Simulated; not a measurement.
Structures of equal composition on the (100) surface of rock-salt TiN: Sc on all Ti sites of the second plane; Sc on all Ti sites of the top plane. The slabs share one bottom face, and each structure is named by its start. These are constructed structures in small cells; real faces may alloy, dewet or reconstruct in larger ones, and not all known structures of the face are among them. Slabs of about 10 Å with all that they carry, Fermi-Dirac smearing of 0.1 eV. Bottom of the slabs: a bare face, its two planes held. Relaxed from the named starts with such symmetry as they have, on meshes of like density; energies extrapolated to zero smearing; no spin-orbit coupling, no U. Spin-polarised runs, if any, are marked in brackets, and their order is one that fits the cell; the others ran without spin.

Host crystal: rock-salt TiN, a metal or without a clear band gap (PBE).

These are r2SCAN, at the PBE geometry (plane waves to 500 eV, PAW) values and carry that method's errors.

Put the candidates in order of energy per 1x1 cell, lowest first, for r2SCAN, at the PBE geometry.

Sc on all Ti sites of the top plane (0.000 eV), Sc on all Ti sites of the second plane (0.314 eV)
